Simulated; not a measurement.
Where the default PAW files enter, the runs use the earlier of the program's two default sets.

## Evanescent states of PbI2 (P-3m1, CdI2 type, 3 atoms a cell, 41.9 Å³ an atom) along the normal of (111)

The numbers are results of r2SCAN (plane waves, PAW), not measurements.

The gap is the functional's own, uncorrected, and κ follows it; spin-orbit coupling is left out. Mid-gap means the computed energy nearest the middle.

Energies count from the valence-band top; κ is the least over a 6×4 mesh across the current.

```
E (eV)     κ (1/Å)  where
------  ----------  -----
0.07         0.104  off Γ
0.20         0.160  off Γ
0.33         0.183  off Γ
0.46         0.197  off Γ
0.58         0.205  off Γ
0.71    (withheld)  off Γ
0.84    (withheld)  off Γ
0.97    (withheld)  off Γ
1.10    (withheld)  off Γ
1.24    (withheld)  off Γ
1.36    (withheld)  off Γ
1.50    (withheld)  off Γ
1.62    (withheld)  off Γ
1.75    (withheld)  off Γ
1.89    (withheld)  off Γ
2.02         0.169  off Γ
2.15         0.153  off Γ
2.27         0.134  off Γ
2.40         0.106  off Γ
2.54         0.058  off Γ
```

**Question.** Some entries are withheld; supply them.

**Answer.** 
- 0.71, κ (1/Å): 0.210
- 0.84, κ (1/Å): 0.213
- 0.97, κ (1/Å): 0.214
- 1.10, κ (1/Å): 0.214
- 1.24, κ (1/Å): 0.212
- 1.36, κ (1/Å): 0.209
- 1.50, κ (1/Å): 0.204
- 1.62, κ (1/Å): 0.198
- 1.75, κ (1/Å): 0.191
- 1.89, κ (1/Å): 0.181
